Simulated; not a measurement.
**Defect calculation: V_Si in CoSi (P2_13)**

Level of theory: PBE, PAW (plane waves to 420 eV). Set-up: 64-site cell; 4×4×4 shifted k-points; start: the Si site; no Hubbard U; energies good to tenths of an eV; the relaxation kept the symmetry of the starting site; flagged in the runs: a host that isn't quite at rest in this cell.

Neighbours after relaxation, in Å: of the emptied site: Co 2.35, Co 2.38, Co 2.38, Co 2.38, Co 2.49, Co 2.49, Co 2.49.

Formation energies E_f are those of the neutral cell. Chemical conditions: Co-rich (Δμ(Si) = -1.09 eV, bounded by Co2Si (Pnma); only phases computed here count, gases as isolated molecules at 0 K); Si-rich (Δμ(Si) = -0.19 eV, bounded by fluorite-type CoSi2; only phases computed here count, gases as isolated molecules at 0 K). Reference phases: Si: silicon.

```csv
charge,moment (μB),point group,largest move off a lattice site (Å),"E_f, Co-rich (eV)","E_f, Si-rich (eV)"
0,not spin-polarised,C3,0.11,1.52,2.41
```

Point groups are those of the whole cell at tolerances of 0.03 and 0.1 Å ("near" where only the looser one holds); none is given for unsettled states.

Flagged in the runs: a host that isn't quite at rest in this cell.

All states together cost very roughly 40 core-minutes.
